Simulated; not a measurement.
Consider a (111) superlattice of 4 double layers of MgTe and 5 of HgSe (both in the zinc blende type), in-plane lattice that of HgSe; the cell holds Mg4Te4Hg5Se5 (MgTe held in this type, which need not be the stable form). Slopes are counted along the normal, in the direction from a cation to the anion bonded straight above it.

Computed with PBE (plane waves to 420 eV, PAW). Spin–orbit coupling is left out; with elements this heavy it can move edges by tenths of an eV. Its k-point mesh 9×9×1, Fermi–Dirac width 0.01 eV.

Q: Predict its period and gap.

A: 
```
Quantity                                                                                Result
-----------------------------------------------------------------------  ---------------------
period                                                                                 33.48 Å
in-plane lattice vector                                                                4.427 Å
strain of bulk MgTe held on this lattice, in plane and along the normal  -3.83 %, then +3.01 %
PBE gap of the superlattice over the mesh and listed points off it               under 0.05 eV
slope of the mean potential energy in MgTe                                      -2.3 MV/cm × e
slope of the mean potential energy in HgSe                                      +0.4 MV/cm × e
```
